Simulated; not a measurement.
Take TlBr in the CsCl type structure (space group Pm-3m, No. 221; a = 3.915 Å) as the base.

The other end (x = 1) is SbBr in the CsCl type structure (space group Pm-3m, No. 221; a hypothetical phase, not in the database extracts checked): 25.30 Å³/atom, gap zero; this end may not be an ambient phase.

Level of theory: PBEsol (plane waves to 420 eV, PAW, no SOC), earlier PAW set.

Sb replaces a fraction x of Tl; each row is one arrangement (x, atoms in the cell, starting space group or random), fully relaxed.

One change was made to it. Results:

```csv
quantity,base,after
mixing energy (to 0.01 eV only: unlike meshes or grids) (against an end that may be hypothetical),–,-0.10 eV/atom
band gap,1.59 eV,zero
volume per atom,29.99 Å³,29.61 Å³
```

Name the change that was made.
(A) x(Sb) = 0.75, 8 atoms, P4/mmm (arrangement A)
(B) x(Sb) = 0.5, 8 atoms, R-3m
(C) x(Sb) = 0.75, 8 atoms, P4/mmm (arrangement B)
(D) x(Sb) = 0.5, 8 atoms, Cmcm

D, x(Sb) = 0.5, 8 atoms, Cmcm. For comparison, the volume per atom in the other runs: x(Sb) = 0.75, 8 atoms, P4/mmm (arrangement A) gives 28.04 Å³; x(Sb) = 0.5, 8 atoms, R-3m gives 30.89 Å³; x(Sb) = 0.75, 8 atoms, P4/mmm (arrangement B) gives 26.27 Å³.

Each cell is one ordered arrangement of few atoms, which overstates ordering effects compared with a random alloy. Spin-orbit coupling, missing from the scalar runs, can matter with Tl. Whether these cells are dynamically stable was not tested. The final runs are not spin-polarised.

The program is a code for electronic structure.
